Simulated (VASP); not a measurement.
**Ir: stress against strain**

Ir (fcc, Fm-3m, 14.515 Å³/atom and stress up to 0.14 GPa in the relaxed cell, cube axes along x, y and z) under a strain ε along a cube axis (axis z), the other axes held. PBE in VASP (plane waves, PAW), 480 eV, 20×20×20 Γ-centred mesh, Methfessel-Paxton smearing 0.10 eV. Stress is positive for a compressed cell.

Here s stands for strain and y for stress zz.

```
strain (%)  stress zz (GPa)
----------  ---------------
-3.00                     ?
-1.50                  9.23
-1.00                  6.01
-0.50                  2.89
0.00                  -0.14
0.50                  -3.06
1.00                  -5.88
1.50                  -8.59
```

Task: Fit y against s with a straight line, and predict the withheld value at s = -3.00.

Result: Means: s 0, y 0.066. About the means, the sum of products is -41.595 and the sum of squares of s is 7.0000; the slope is their ratio. Least squares gives y = 0.066 - 5.9421·s. Residuals (row less fit): 0.251, 0.002, -0.147, -0.206, -0.155, -0.004, 0.257; standard error 0.208 (degrees of freedom: 5). The slope gives the elastic constant C11 = about 590 GPa. At the withheld row, y = 0.066 - 5.9421 × (-3.0) = 17.892 GPa. The calculation gives 19.41 GPa, 1.518 GPa above the prediction (5.4 % of the range of y with the withheld value included). The row lies outside the fitted rows, so this is an extrapolation. From the scatter of the fitted rows alone, a prediction at this place has a standard error of 0.325 GPa, so the miss is 4.7 times that.

A polynomial of degree 2 through the 12 other runs of the series gives 19.45 there, so most of the miss is curvature that the fit leaves out. In a metal these values are sensitive to mesh and smearing; energies are taken to zero smearing, stresses follow the free energy. The runs aren't spin-polarised. Spin-orbit coupling is left out, which can shift these values for the heavy elements here. Rows are the converged runs of the series near zero and its far end; series whose fitted rows scatter by over a few per cent of the range, as at a crossing or softening among them, aren't shown in this form, nor equations of state whose B0' disagrees with the runs' pressures. Most that stay on the fit to the last digits aren't either.
